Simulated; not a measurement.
A structure of Co-slab on hBN (a run towards one local minimum of the spacing) (the planes next to the gap being B/N below and Co above; layers strained to one cell; started ferromagnetic) off equilibrium:

```
CELL_PARAMETERS angstrom
      4.34540     0.00000     0.00000
     -2.17270     3.76323     0.00000
      0.00000     0.00000    27.08500
ATOMIC_POSITIONS crystal
  B  0.33333 0.33333 0.35075
  B  0.66667 0.00000 0.35075
  B  0.00000 0.66667 0.35075
  N  0.33333 0.00000 0.35075
  N  0.66667 0.66667 0.35075
  N  0.00000 0.33333 0.35075
  Co 0.33333 0.33333 0.42828
  Co 0.66667 0.00000 0.42828
  Co 0.00000 0.66667 0.42828
  Co 0.33333 0.00000 0.50194
  Co 0.66667 0.66667 0.50194
  Co 0.00000 0.33333 0.50194
  Co 0.33333 0.33333 0.57560
  Co 0.66667 0.00000 0.57560
  Co 0.00000 0.66667 0.57560
  Co 0.33333 0.00000 0.64925
  Co 0.66667 0.66667 0.64925
  Co 0.00000 0.33333 0.64925
```
Starting moments (μB, in the order of the record's atoms B B B N N N Co Co Co Co Co Co Co Co Co Co Co Co): 0.0 0.0 0.0 0.0 0.0 0.0 1.7 1.7 1.7 1.7 1.7 1.7 1.7 1.7 1.7 1.7 1.7 1.7.

Level of theory: PBE+D3(BJ) (plane waves to 420 eV, PAW). Scalar-relativistic, without spin–orbit coupling. Its k-point mesh 9×9×1, Fermi–Dirac width 0.05 eV. A dipole correction is on.

Problem. What forces act on the atoms (eV/Å, in the order given)?

Solution. 
```csv
atom,Fx,Fy,Fz
B1,0.000,0.000,-0.062
B2,0.000,0.000,-0.062
B3,0.000,0.000,-0.062
N4,0.000,0.000,-1.028
N5,0.000,0.000,-1.028
N6,0.000,0.000,-1.028
Co7,0.000,0.000,1.563
Co8,0.000,0.000,1.563
Co9,0.000,0.000,1.563
Co10,0.000,0.000,-0.565
Co11,0.000,0.000,-0.565
Co12,0.000,0.000,-0.565
Co13,0.000,0.000,0.471
Co14,0.000,0.000,0.471
Co15,0.000,0.000,0.471
Co16,0.000,0.000,-0.378
Co17,0.000,0.000,-0.378
Co18,0.000,0.000,-0.378
```
